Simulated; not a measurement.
Results of r²SCAN (plane waves, PAW) for MgO2H2 (P-3m1, No. 164).

Settings: plane-wave cutoff 560 eV, 12×12×8 k mesh (along the axes of the cell as run), Fermi–Dirac smearing 0.01 eV, scalar-relativistic PAW data made under PBE.

Shape and atoms are relaxed at each volume.

Pressure at four volumes; x = ln(V/8.011 Å³). One pressure is withheld.

```
V (Å³/atom)        x  P (GPa)
-----------  -------  -------
7.691        -0.0408        ?
7.851        -0.0202     1.02
8.011         0.0000    -0.01
8.332         0.0393    -1.51
```

### Question
Pass a parabola P(x) through the three rows shown, estimate the bulk modulus and its pressure derivative near zero pressure, and predict the withheld pressure.

### Answer
Slopes between the rows: (-0.01 − (1.02))/(0.0000 − (-0.0202)) = -50.99 and (-1.51 − (-0.01))/(0.0393 − (0.0000)) = -38.17 GPa. Their difference over the span 0.0595 is c = 12.82/0.0595 = 215.5 GPa, so P(x) = 1.02 + (-50.99)(x − (-0.0202)) + 215.5 (x − (-0.0202))(x − (0.0000)). At the middle row B = −dP/dx = −[-50.99 + 215.5 × 0.0202] = 46.6 GPa, and B′ = dB/dP = 2c/B = 9.2. At x = -0.0408 the parabola gives 2.25 GPa; the run gives 2.24 GPa. The Birch–Murnaghan fit to the energies at all volumes has B0 = 46.4 GPa and B′ = 9.1.
